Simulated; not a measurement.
**Effect of uniaxial strain ε_xx = +4.16 % on SnS2**

The reference is SnS2 in the CdI2 type structure (space group P-3m1, No. 164; a = 3.6609 Å, c = 5.9642 Å; layered, stacked along the Cartesian z axis). Axes: x lies along a and z along c of the hexagonal cell.

Perturbation: uniaxial strain ε_xx = +4.16 %, all other strain components held at zero; the atoms relax in the strained cell.

Computed with r2SCAN+rVV10, no SOC. Γ-centred 10×10×6 mesh, Fermi–Dirac width 0.05 eV.

- Volume per atom = 24.03 Å³ (base 23.07 Å³)
- Space group = C2/m (No. 12) (base P-3m1 (No. 164))
- Energy relative to the base (free energy F) = +15 meV/atom
- Pressure (mean of the normal stresses, compression positive) = -2.21 GPa (base 0.00 GPa)
- Band gap = 1.42 eV (base 1.76 eV)
- Gap character = indirect, Γ → k = (0, -1/2, 0.167) in the run's primitive reciprocal basis
- Smallest direct gap = 1.89 eV (base 2.23 eV)
- Largest internal atomic displacement = 0.024 Å
- Stress (xx, yy, zz, yz, xz, xy; compression positive) = (-4.77, -1.44, -0.42, -0.02, 0.00, 0.00) GPa

Whether these cells are dynamically stable was not tested. k-point labels follow each cell's own Brillouin zone.
